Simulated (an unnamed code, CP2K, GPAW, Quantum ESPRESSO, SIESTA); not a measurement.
Code comparison for CdHgSe2 (R3m, 4 atoms in the cell)

Self-consistent single point.

```
CdHgSe2
1.0
    2.20311     1.27197     7.18780
   -2.20311     1.27197     7.18780
    0.00000    -2.54393     7.18780
Cd Hg Se
1 1 2
Cartesian
  0.00000   0.00000  10.78881
  0.00000   0.00000  21.56023
  0.00000   0.00000  18.85079
  0.00000   0.00000   8.09921
```

All programs got the same cell, k-point mesh and kind of occupations (in the unnamed code's words: kpoints.mp_grid.grid = 6 6 6; scf.occupations.method = fermi_dirac; scf.occupations.width = 0.0073 Ry); potentials, basis and cutoffs are each program's usual ones.

| code | model | pressure (GPa) | largest force (eV/Å) | k-points | cutoff |
|---|---|---|---|---|---|
| SIESTA | LDA PW92, numerical atomic orbitals DZP, PseudoDojo LDA standard norm-conserving potentials (rewritten from UPF to PSML) | -7.08 | 0.239 | 132 | grid 350 Ry |
| CP2K | LDA (Pade form), GPW, DZVP-MOLOPT-SR-GTH basis, GTH-PADE potentials (GTH_POTENTIALS) | -3.77 | 0.043 | 112 | grid 500 Ry |
| unnamed code | LDA (PW92), PAW files made with PBE | -4.35 | 0.012 | 32 | 30.9 Ry |
| Quantum ESPRESSO | LDA (PZ), GBRV 1.5 ultrasoft (LDA) pseudopotentials | -4.28 | 0.014 | 32 | 40 Ry |
| GPAW | LDA (Perdew-Wang 92), GPAW PAW datasets LDA (gpaw-data 1.0.1) | -4.33 | 0.035 | 32 | 550 eV |

Size of the force on each atom (eV/Å): Sizes of forces hide their directions.

```tsv
code	Cd1	Hg2	Se3	Se4
SIESTA	0.038	0.082	0.174	0.239
CP2K	0.001	0.000	0.043	0.042
unnamed code	0.005	0.002	0.009	0.012
Quantum ESPRESSO	0.004	0.001	0.011	0.014
GPAW	0.005	0.002	0.031	0.035
```

No clean gap comes from SIESTA, CP2K, the unnamed code, Quantum ESPRESSO and GPAW: levels at the Fermi energy touch, overlap or are partly filled at this smearing.

The spread over the programs that give each value: pressure within 3.31 GPa; largest force within 0.227 eV/Å.

The starting cell comes from a database of computed structures (which also holds hypothetical and non-ambient phases and stackings), without a prior relaxation at this level. Its lattice was rescaled by a random factor within 2.5 % of one. On the unnamed code's run: Spin-orbit coupling is off. In the base run, with a pressure of about -4 GPa the cell is away from its equilibrium volume at this level. The run gives no clean gap (levels at the Fermi energy touch, overlap or are partly filled at this smearing), which alone does not show that the compound is a metal.

Why do the programs differ, and what cannot be compared?

Differences of this kind can come from the potentials, where these differ, and from what each basis and cutoff leave unconverged. The valence holds different numbers of electrons (SIESTA 72, CP2K 36, the unnamed code 72, Quantum ESPRESSO 36, GPAW 42). The zero of total energies and Fermi levels follows the potentials and each program's conventions, so they are not compared here. SIESTA and CP2K use small atom-centred bases, whose incompleteness enters pressures, forces and empty levels differently from a plane-wave cutoff. The unnamed code's pressure is given at a fixed set of plane waves, as the other plane-wave codes print theirs. The unnamed code's smearing width was typed in Ry to four decimals, so it matches the others to a few per cent. The same LDA comes in different parametrisations, which differ slightly. The programs reduce the same mesh by symmetry to different extents, which changes the work and not the result. In the pressure, SIESTA (by 2.75) lies more than 1 GPa from the median of the plane-wave programs. In the force vectors, SIESTA (by 0.227) lies more than 0.08 eV/Å from the median of the plane-wave programs.

Left out of this page: ABINIT (failed or unconverged); Elk (stopped by limits of time or memory); FLEUR (with a known weakness of the program).

Keys are those of the unnamed code.
